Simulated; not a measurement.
## How the band gap of TiO2 (C2/m, No. 12, 12 atoms in the cell; start mp-554278; the bronze polymorph, TiO2(B)) moves with the method

No measured value is used here.

```csv
level (code),value (eV),cell (Å³/atom)
LDA,___,11.51
PBEsol,2.81 (indirect),11.81
r²SCAN,3.20 (indirect),11.89
r²SCAN+rVV10,3.22 (indirect),11.83
```

Q: Some entries are withheld; supply them.

A: 
- LDA, value (eV): 2.84 (indirect)

Computed values are for a static lattice.  Each level is taken at its own relaxed cell. Cutoffs differ between the levels. The program's density-functional and Hartree–Fock values are scalar-relativistic unless marked +SOC, with PAW data made under PBE.
